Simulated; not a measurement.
Start from Cu3Au in the Cu3Au type structure (space group Pm-3m, No. 221; a = 3.781 Å; relaxed with 0.1 eV smearing). Axes: x, y, z lie along the cube axes.

The values are results of PBE, no spin-orbit coupling, not measurements.

A first run, uniaxial strain ε_xx = −1.26 %, gives secant values C11 ≈ 190 GPa and C12 ≈ 130 GPa from its stress. A second run applies biaxial strain +1.60 %, plane normal [001], relaxed out of plane.

**Question.** What does linear elasticity predict for −ε⊥/ε∥ in the second run, and what does the run give?

**Answer.** Linear elasticity: 2 C12/C11 = 1.37. The run gives 1.38; any difference comes from nonlinear terms at these strains and numerical noise.

Stability against distortions was not tested. The final runs are not spin-polarised.
